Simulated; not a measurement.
# Input and output of a self-consistent single point for SrAlGe (P-6m2, 3 atoms in the cell) (unnamed code)

Computed with PBEsol, PAW files made with PBE (plane waves; the unnamed code).

Input:

Unnamed-code input:
```yaml
crystal:
  lattice:
    - [4.296520, 0.000000, 0.000000]
    - [-2.148260, 3.720895, 0.000000]
    - [0.000000, 0.000000, 4.779020]
  atoms:
    - { symbol: Sr, position_ang: [0.000000, 0.000000, 0.000000] }
    - { symbol: Al, position_ang: [2.148262, 1.240297, 2.389510] }
    - { symbol: Ge, position_ang: [-0.000002, 2.480598, 2.389510] }
kpoints:
  mp_grid: { grid: [6, 6, 5] }
hamiltonian:
  xc: pbesol
  pseudopotentials: { paw: { folder: ./paw }, kind: paw }
scf:
  occupations: { method: fermi_dirac, width: 0.05 }
output:
  forces: true
  eigenvalues: true
  stress: true
```

Output, abridged:

```
WARN the atoms were moved onto the symmetric positions of the space group found under crystal.symmetry.tolerance 1.0e-5 (fractional …
WARN basis.ecutwfc = 420 eV, the default
WARN dft: RAYON_NUM_THREADS=1 ignored (pool sized by the plan → 1); use --threads N
Pseudopotentials: kind: paw
Pseudopotential: Sr, paw, valence charge 10
Pseudopotential: Al, paw, valence charge 3
Pseudopotential: Ge, paw, valence charge 14
Crystal: 3 atoms, lattice volume = 76.402 Å³
Basis set: ecut = 420 eV, 1485 PW (Γ), exchange–correlation on 60×60×64 points (8 copies of the dense FFT grid, shifted against one another)
Bands: 18, of which v1, the nominal top of the filled ones, is band 14 counted from 1 (13 counted from 0)
Symmetry: 12 space group operations
Space group: P-6m2 (ITA 187), of the structure as read, at distance tolerance 4.2e-5 Å
k-points: 21 of 180 (time reversal used)
PAW frozen core: Sr, regenerated for the run's functional, and the local potential with it
PAW frozen core: Al, regenerated for the run's functional, and the local potential with it
PAW frozen core: Ge, regenerated for the run's functional, and the local potential with it
Initial density: superposition of atomic densities (chi_scale 0.1, normalization cell, long waves kept (reshape's long-wave potential 0.00 eV rms))
Initial wavefunctions: pseudopotential atomic-orbital guess
Eigensolver: davidson
Functional: x = pbesol(κ = 0.804, μ = 0.12345679012345678), c = pbesol(β = 0.046)
SCF iter   1: F=—  HF=-8272.277165 eV  |F-HF|=—  |Δ(HF+E_count)|=         —  Δρ=3.54e-2  dr2=1.38e0  ethr=3.10e-3  ⟨swp⟩=7.7  Hψ=2511  notcnv=0
all-band conjugate gradients solve this SCF's bands
preconditioner: auto → Kerker (q_TF=auto, 2.294 Å⁻¹)
SCF iter   2: F=—  HF=-8271.908061 eV  |F-HF|=—  |Δ(HF+E_count)|=   3.69e-1  Δρ=1.91e-2  dr2=4.26e-1  ethr=3.10e-3  ⟨swp⟩=2.4  Hψ=913  notcnv=0
SCF iter   3: F=—  HF=-8271.781418 eV  |F-HF|=—  |Δ(HF+E_count)|=   1.27e-1  Δρ=7.46e-3  dr2=6.69e-2  ethr=1.58e-3  ⟨swp⟩=2.9  Hψ=790  notcnv=0
SCF iter   4: F=—  HF=-8271.756518 eV  |F-HF|=—  |Δ(HF+E_count)|=   2.49e-2  Δρ=2.44e-3  dr2=6.21e-3  ethr=2.48e-4  ⟨swp⟩=3.3  Hψ=842  notcnv=0
SCF iter   5: F=—  HF=-8271.755529 eV  |F-HF|=—  |Δ(HF+E_count)|=   9.89e-4  Δρ=4.58e-4  dr2=2.82e-4  ethr=2.30e-5  ⟨swp⟩=2.0  Hψ=524  notcnv=0
SCF iter   6: F=—  HF=-8271.755517 eV  |F-HF|=—  |Δ(HF+E_count)|=   1.12e-5  Δρ=1.51e-4  dr2=1.49e-5  ethr=1.04e-6  ⟨swp⟩=2.3  Hψ=597  notcnv=0
SCF iter   7: F=—  HF=-8271.755514 eV  |F-HF|=—  |Δ(HF+E_count)|=   3.01e-6  Δρ=2.94e-5  dr2=8.60e-7  ethr=5.52e-8  ⟨swp⟩=2.4  Hψ=660  notcnv=0
SCF iter   8: F=-8271.755515 eV  HF=-8271.755515 eV  |F-HF|=4.87e-8  |Δ(HF+E_count)|=   1.76e-7  Δρ=7.02e-6  dr2=4.82e-8  ethr=3.70e-10  ⟨swp⟩=7.8  Hψ=2110  notcnv=0
SCF 1 converged in 8 iterations: F = -8271.755515 eV  dr2 = 4.82e-8
SCF converged after 8 iterations
Free energy (F): -8271.755515 eV
Harris-Foulkes:  -8271.755515 eV  (|F-HF|=4.87e-8)
Internal energy: -8271.737389 eV  (E = F + TS)
E sigma→0 (E₀):  -8271.746452 eV
Entropy (-TS):   -0.018125 eV (-6.042 meV/atom)
Fermi energy:    7.837564 eV
--- Per-component energies (eV) ---
  E_band       = -242.403212
  E_kinetic    = 347.918665
  E_local      = -3134.560414  (includes V_loc(G=0)·N_el)
  E_nonlocal   = 463.376608
  E_hartree    = 1334.413069
  E_xc         = -281.846626
  E_vxc        = -249.409056  (∫ρ·V_xc dr)
  E_paw        = -5069.382083  (= ΣΔE_a)
  E_vpaw       = -338.557080  (= ΣTr[D̂ρ^β])
  E_aug_tail   = -0.000002  (compensation charges beyond the density's cutoff)
  E_ewald      = -1932.728031
  E_core_change = 1.071425  (= ΣΔE_core)
  E_smearing   = -0.018125  (= −TS)
  E_closure    = 0.000000  (closes the sum)
  Σ components = -8271.755515   (vs F -8271.755515, Δ=0.00e0)
--- Forces (eV/Å), atoms counted from 1 ---
  atom   1  Sr     0.00000000     0.00000000     0.00000000
   [... zero for the other atoms too ...]
  max |Σ_I F_I| component: 1.85e-17 eV/Å
--- Stress (GPa, compression-positive) ---
       -0.772190       0.000000       0.000000
        0.000000      -0.772190       0.000000
        0.000000       0.000000      -1.998554
  P = ⅓ Tr σ = -1.1810 GPa (-11.810 kbar)
  The stress holds the Pulay correction. Without it, at fixed plane waves, as pw.x and ABINIT print it: P = -1.1949 GPa
--- Band table (eV; the first three rows and the last of 21) ---
  k-point 0: bands = ["-27.4525", "-16.4107", "-16.4107", "-16.3823", "-16.3754", "-16.3754", "-9.5690", "-9.4272", "-9.4272", "-2.3726", "6.1773", "6.5974", "6.5974", "7.2179", "8.4195", "10.5567", "10.5567", "12.0437"]
  k-point 1: bands = ["-27.4520", "-16.4107", "-16.4107", "-16.3821", "-16.3755", "-16.3755", "-9.5999", "-9.4255", "-9.4255", "-2.2105", "4.9237", "6.7065", "6.7065", "8.0909", "9.1396", "9.9124", "9.9124", "11.5815"]
  k-point 2: bands = ["-27.4512", "-16.4106", "-16.4106", "-16.3818", "-16.3756", "-16.3756", "-9.6488", "-9.4227", "-9.4227", "-1.9205", "3.8488", "6.9083", "6.9083", "8.5240", "9.4114", "9.4114", "10.6314", "10.6314"]
  k-point 20: bands = ["-27.4404", "-16.4095", "-16.4087", "-16.3791", "-16.3768", "-16.3761", "-9.5800", "-9.5437", "-9.5413", "-0.6562", "2.0797", "4.3253", "6.3164", "7.0803", "10.3499", "11.5960", "12.4972", "12.5132"]
```

The run converged in 8 iterations.

The starting cell comes from a database of computed structures (which also holds hypothetical and non-ambient phases and stackings), without a prior relaxation at this level. The unnamed code's pressure includes its estimate of the finite-basis (Pulay) stress.
